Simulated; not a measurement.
## MgTe: energy against strain

MgTe (zinc blende, F-43m, 34.477 Å³/atom at rest, cube axes along x, y and z) under a strain ε along a cube axis (axis z), the other axes held. PBE in a plane-wave DFT program (PAW, default set), 420 eV, 9×9×9 Γ-centred mesh, Fermi-Dirac smearing 0.05 eV; ions are relaxed within the symmetry of each cell.

Here s stands for strain and y for E less E0.

```csv
strain (%),E less E0 (meV/atom)
-1.50,1.05
-1.00,0.46
-0.50,0.11
0.00,0.00
0.50,0.13
1.00,0.49
1.50,1.08
3.00,?
```

Fit y of the 7 rows that show it with a parabola. Least squares gives y = 0.001 + 0.0121·s + 0.4729·s². Residuals (row less fit): 0.003, -0.002, -0.003, -0.001, 0.005, 0.004, -0.003; standard error 0.004 (degrees of freedom: 4). Twice the quadratic coefficient over the volume, 2 × 0.4729 meV × 10⁴ × 0.1602 / 34.477 Å³, is the elastic constant C11 = 44 ± 0.2 GPa.

Question: Estimate the missing y (s = 3.00); what did the run itself give?

Answer: y = 0.001 + 0.0121 × 3.0 + 0.4729 × 3.0² = 4.293 meV/atom. The calculation gives 4.26 meV/atom, 0.033 meV/atom below the prediction (0.8 % of the range of y in the table). The row lies outside the fitted rows, so this is an extrapolation. The fitted rows scatter only by rounding.

One order more, fitted to all 13 runs of the series, follows each within 0.01, so the miss is the next term of a smooth law. MgTe stands in this structure, whereas wurtzite is the usual form. Rows are the converged runs of the series near zero and its far end; series whose fitted rows scatter by over a few per cent of the range, as at a crossing or softening among them, aren't shown in this form. Most that stay on the fit to the last digits aren't either.
